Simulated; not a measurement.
The parent structure is SnS in the GeS type structure (space group Pnma, No. 62; a = 11.1550 Å, b = 3.9998 Å, c = 4.2614 Å). Axes: x, y, z lie along a, b, c of the conventional cell.

The change: uniaxial stress, 2 GPa tension along x, with the cell and atoms free to relax against it.

Levels (PAW): PBE-D3(BJ) (420 eV, spin-orbit coupling left out); r2SCAN (500 eV, no SOC); HSE06 (420 eV, scalar-relativistic without spin-orbit coupling); PBE+SOC (420 eV, spin-orbit coupling included).

One geometry, relaxed with PBE-D3(BJ), under each level:

```tsv
level	band gap	lowest conduction level above the VBM at special points
PBE-D3(BJ)	0.37 eV	Γ 0.37 eV; Y 1.17 eV; U 1.41 eV; Z 1.47 eV
r2SCAN	0.47 eV	Γ 0.47 eV; Y 1.34 eV; U 1.57 eV; Z 1.64 eV
HSE06	(withheld)	(withheld)
PBE+SOC	0.35 eV	Γ 0.35 eV; Y 1.13 eV; U 1.36 eV; Z 1.41 eV
```

Task: Give the withheld HSE06 results.

Result: 
- HSE06, band gap: 0.72 eV
- HSE06, lowest conduction level above the VBM at special points: Γ 0.72 eV; Y 1.54 eV; U 1.81 eV

Single points use the geometry relaxed with PBE-D3(BJ). HSE06 gaps are upper bounds (no full band path). The spin-orbit shifts are approximate. Load acts through the strain it causes; cell and atoms are relaxed under it. Beyond what the load breaks, stability against distortions was not tested.
